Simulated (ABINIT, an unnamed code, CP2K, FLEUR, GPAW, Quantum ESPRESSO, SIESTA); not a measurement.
## One structure in several programs: YSF (P4/nmm, 6 atoms in the cell)

Self-consistent single point.

```yaml
crystal:
  lattice:
    - [3.76469, 0.00000, 0.00000]
    - [0.00000, 3.76469, 0.00000]
    - [0.00000, 0.00000, 6.81165]
  atoms:
    - { symbol: Y, position: [0.00000, 0.50000, 0.22723] }
    - { symbol: Y, position: [0.50000, 0.00000, 0.77277] }
    - { symbol: S, position: [0.00000, 0.50000, 0.64557] }
    - { symbol: S, position: [0.50000, 0.00000, 0.35443] }
    - { symbol: F, position: [0.00000, 0.00000, 0.00000] }
    - { symbol: F, position: [0.50000, 0.50000, 0.00000] }
```

All programs got the same cell, k-point mesh and kind of occupations (some realise fixed ones as a very narrow smearing) (in the unnamed code's words: kpoints.mp_grid.grid = 6 6 4; scf.occupations.method = fixed); potentials, basis and cutoffs are each program's usual ones.

| code | model | pressure (GPa) | largest force (eV/Å) | gap on the mesh (eV) | k-points | cutoff |
|---|---|---|---|---|---|---|
| GPAW | PBEsol, GPAW PAW datasets PBEsol (made by gpaw-setup) | – | 0.122 | 1.205 | 30 | 950 eV |
| SIESTA | GGA PBEsol, numerical atomic orbitals TZP, PseudoDojo PBEsol standard norm-conserving potentials (rewritten from UPF to PSML) | -3.76 | 0.205 | 1.166 | 89 | grid 300 Ry |
| unnamed code | PBEsol, PAW files made with PBE | -2.42 | 0.128 | 1.199 | 30 | default |
| FLEUR | PBEsol, all-electron FLAPW (FLEUR), scalar-relativistic valence | – | 0.119 | 1.209 | 30 | Kmax 3.9 1/bohr |
| CP2K | PBEsol, GPW, DZVP-MOLOPT-SR-GTH basis, GTH-PBE potentials (GTH_POTENTIALS) | -1.83 | 0.139 | 1.187 | 76 | grid 550 Ry |
| ABINIT | PBEsol, norm-conserving pseudopotentials (PseudoDojo nc-sr-04 PBEsol standard) | -2.35 | 0.125 | 1.204 | 30 | 42 Ha |
| Quantum ESPRESSO | PBEsol, SSSP 1.1.2 efficiency (PBE) pseudopotentials | -2.37 | 0.129 | 1.191 | 30 | 40 Ry |

Size of the force on each atom (eV/Å): Sizes of forces hide their directions: on the Y atoms, CP2K's forces point opposite to those of GPAW, the unnamed code, ABINIT and Quantum ESPRESSO, so its 0.048 does not agree with GPAW's 0.054.

```
code                 Y1     Y2     S3     S4     F5     F6
----------------  -----  -----  -----  -----  -----  -----
GPAW              0.054  0.054  0.122  0.122  0.000  0.000
SIESTA            0.125  0.125  0.205  0.205  0.000  0.000
unnamed           0.017  0.017  0.128  0.128  0.000  0.000
FLEUR             0.085  0.085  0.119  0.119  0.000  0.000
CP2K              0.048  0.048  0.139  0.139  0.000  0.000
ABINIT            0.033  0.033  0.125  0.125  0.000  0.000
Quantum ESPRESSO  0.010  0.010  0.129  0.129  0.000  0.000
```

A dash marks a value that a program does not give, or that is left out as unsure.

Gaps are read on the mesh.

The spread over the programs that give each value: pressure within 1.93 GPa; largest force within 0.086 eV/Å; gap on the mesh within 0.043 eV.

The starting cell comes from a database of computed structures (which also holds hypothetical and non-ambient phases and stackings), without a prior relaxation at this level. Its lattice was rescaled by a random factor within 2.5 % of one.

Q: Why do the programs differ, and what cannot be compared?

A: Differences of this kind can come from the potentials, where these differ, and from what each basis and cutoff leave unconverged. The zero of total energies and Fermi levels follows the potentials and each program's conventions, so they are not compared here. SIESTA and CP2K use small atom-centred bases, whose incompleteness enters pressures, forces and empty levels differently from a plane-wave cutoff. FLEUR treats all electrons, but the usual bases taken here (sphere radii, linearisation, local orbitals, empty states) were not tested for convergence, so the values are no reference for the others. The unnamed code's pressure is given at a fixed set of plane waves, as the other plane-wave codes print theirs; with its correction for the finite basis it is -2.26 GPa. The pressure of GPAW is left out: its cutoff lies under the one at which its stress was checked. The programs reduce the same mesh by symmetry to different extents, which changes the work and not the result. In the pressure, SIESTA (by 1.39) lies more than 1 GPa from the median of the plane-wave programs. In the force vectors, SIESTA (by 0.100) lies more than 0.08 eV/Å from the median of the plane-wave programs.

Keys are those of the unnamed code.
